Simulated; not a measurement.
## Sensitivity of a calculation on CsPbBr3 (Pm-3m, 5 atoms in the cell) to its settings

```xyz
5
Lattice="5.9123 0.0000 0.0000 0.0000 5.9123 0.0000 0.0000 0.0000 5.9123" Properties=species:S:1:pos:R:3 pbc="T T T"
Cs     0.0000     0.0000     0.0000
Pb     2.9562     2.9562     2.9562
Br     2.9562     2.9562     0.0000
Br     0.0000     2.9562     2.9562
Br     2.9562     0.0000     2.9562
```

Base run A: HSE06, default PAW files made with PBE, self-consistent single point.

Its settings: basis.ecutwfc = 420 eV; kpoints.mp_grid.grid = 3 3 3; hamiltonian.xc = hse06; hamiltonian.pseudopotentials = {kind: paw} (the program's default PAW files); scf.occupations.method = fixed.

The starting cell comes from a database of computed structures (which also holds hypothetical and non-ambient phases and stackings), without a prior relaxation at this level. Its lattice was rescaled by a random factor within 2.5 % of one. The program's pressure includes its estimate of the finite-basis (Pulay) stress. A gap is left out here, as mesh or smearing make it unsure.

ΔF is the free energy per atom less that of run A. A dash stands where there is no value to compare (another energy zero or no entropy term, no result, no spin, no clean gap, or a mesh too coarse for one). Absolute energies have different zeros for different potentials, functionals, Hubbard and dispersion terms and are not compared across them.

Runs:
- B: hamiltonian.xc: hse06 → pbe [PBE]
- C: hamiltonian.xc: hse06 → pbe0 [PBE0]
- D: kpoints.mp_grid.shift: default → 0.5 0.5 0.5
- E: scf.convergence.dr2_threshold: default (1e-07 eV) → 1e-06 eV
- F: scf.mixing.preconditioner: default (the program chose none) → kerker; scf.mixing.q_tf: default → 3
- G: scf.exx.singularity: default → gygi_baldereschi

```tsv
run	ΔF (meV/atom)	pressure (GPa)
A	0.00	0.25
B	–	0.65
C	–	0.25
D	44.0	0.84
E	0.00	0.25
F	0.00	0.25
G	–	0.25
```

Run D against A: The free energy rises by 44.0 meV/atom and the pressure goes from 0.25 to 0.84 GPa. Only the placing of the k-points differs, so the 3 × 3 × 3 mesh is not converged and none of the pressures here is a converged value.

Run B against A: The pressure goes from 0.25 to 0.65 GPa on the same unshifted mesh. This is less than the change from shifting the mesh, so its size may not hold on a denser one.

Keys are those of the program.
